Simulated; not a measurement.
Consider HfN in the rock salt structure (space group Fm-3m, No. 225; a = 4.502 Å; relaxed with 0.1 eV smearing). Axes: x, y, z lie along the cube axes.

Method: PBEsol (PAW; 420 eV plane waves; no spin-orbit coupling).

The change: compressive biaxial strain of 3.00 % in the plane normal to [001], as in epitaxy on a mismatched substrate; the out-of-plane cell vector and the atoms relax.

Question: Estimate the resulting out-of-plane strain.

Answer: The out-of-plane strain is +1.08 %.

Stability against distortions was not tested. The final runs are not spin-polarised. An odd electron count without spin: HfN.
